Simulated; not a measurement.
Relaxation of the outer planes of the (11-20) surface of TiB2 in its 1x1 cell (cut with top plane 2 B + Ti, bottom plane 2 B + Ti), outermost plane spacing 1.52 Å in the ideal cut.

Method: PBE (plane waves to 420 eV, PAW).

Slab: 24 atoms, B16Ti8, 10.6 Å thick at the start; k 12x7x1, smearing 0.1 eV, dipole-corrected; all atoms relaxed; symmetry of the start imposed; no spin, no spin-orbit, no U.

```
plane     atoms  bulk spacing to the next (Å)  relaxed spacing (Å)  change (%)  rumpling (Å)
-----  --------  ----------------------------  -------------------  ----------  ------------
1      Ti + 2 B                         1.516                  [?]         [?]           [?]
2      2 B + Ti                         1.516                1.537         1.4          0.01
```

Task: Complete the blanks.

Result: 
- 1, relaxed spacing (Å): 1.476
- 1, change (%): -2.7
- 1, rumpling (Å): 0.04 (Ti outermost)
